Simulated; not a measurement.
By PBEsol, the system below comes out a metal.

## Open channels of TiC (Fm-3m, rock salt, 2 atoms a cell, 10.2 Å³ an atom, -7 GPa at this level) against energy

Level of theory: PBEsol (plane waves, PAW).

Direction: normal of (001); mesh across the current 30×30; rigid bands, no spin-orbit coupling.

```json
[
 {"E − E_F (eV)": "-1.5", "G/A (10¹⁵ S/m²)": "1.1"},
 {"E − E_F (eV)": "-1.3", "G/A (10¹⁵ S/m²)": "1.00"},
 {"E − E_F (eV)": "-1.1", "G/A (10¹⁵ S/m²)": "___"},
 {"E − E_F (eV)": "-0.9", "G/A (10¹⁵ S/m²)": "0.76"},
 {"E − E_F (eV)": "-0.7", "G/A (10¹⁵ S/m²)": "0.63"},
 {"E − E_F (eV)": "-0.5", "G/A (10¹⁵ S/m²)": "0.48"},
 {"E − E_F (eV)": "-0.3", "G/A (10¹⁵ S/m²)": "0.33"},
 {"E − E_F (eV)": "-0.1", "G/A (10¹⁵ S/m²)": "0.30"},
 {"E − E_F (eV)": "0.1", "G/A (10¹⁵ S/m²)": "___"},
 {"E − E_F (eV)": "0.3", "G/A (10¹⁵ S/m²)": "0.40"},
 {"E − E_F (eV)": "0.5", "G/A (10¹⁵ S/m²)": "0.46"},
 {"E − E_F (eV)": "0.7", "G/A (10¹⁵ S/m²)": "0.54"},
 {"E − E_F (eV)": "0.9", "G/A (10¹⁵ S/m²)": "___"},
 {"E − E_F (eV)": "1.1", "G/A (10¹⁵ S/m²)": "0.71"},
 {"E − E_F (eV)": "1.3", "G/A (10¹⁵ S/m²)": "___"},
 {"E − E_F (eV)": "1.5", "G/A (10¹⁵ S/m²)": "0.91"}
]
```

**Question.** Complete the blanks.

**Answer.** 
- -1.1, G/A (10¹⁵ S/m²): 0.85
- 0.1, G/A (10¹⁵ S/m²): 0.34
- 0.9, G/A (10¹⁵ S/m²): 0.65
- 1.3, G/A (10¹⁵ S/m²): 0.82
